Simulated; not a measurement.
The reference is ZrS$_{2}$ in the CdI2 type structure (space group P-3m1, No. 164; layered, stacked along the Cartesian z axis).

```yaml
crystal:
  lattice:
    - [3.67430, 0.00000, 0.00000]
    - [-1.83715, 3.18204, 0.00000]
    - [0.00000, 0.00000, 5.86030]
  atoms:
    - { symbol: Zr, position: [0.00000, 0.00000, 0.00000] }
    - { symbol: S, position: [0.33333, 0.66667, 0.24615] }
    - { symbol: S, position: [0.66667, 0.33333, 0.75385] }
```

Cartesian axes are those of the cell as printed.

Method: r2SCAN+rVV10 (PAW, without spin-orbit coupling).

The change: the cell is compressed by 0.49 % along y with no lateral relaxation, atoms relaxed at fixed cell.

### Question
Predict the stress tensor and what it implies for the stiffness.

### Answer
Stress of the strained cell less that of the base (GPa, compression positive):
```
   0.13    0.00    0.00
   0.00    0.71    0.03
   0.00    0.03    0.03
```

Then −Δσ_ii/ε with ε = -0.0049 gives relaxed-ion elastic constants: C22 ≈ 144 GPa.

Stability against distortions was not tested.
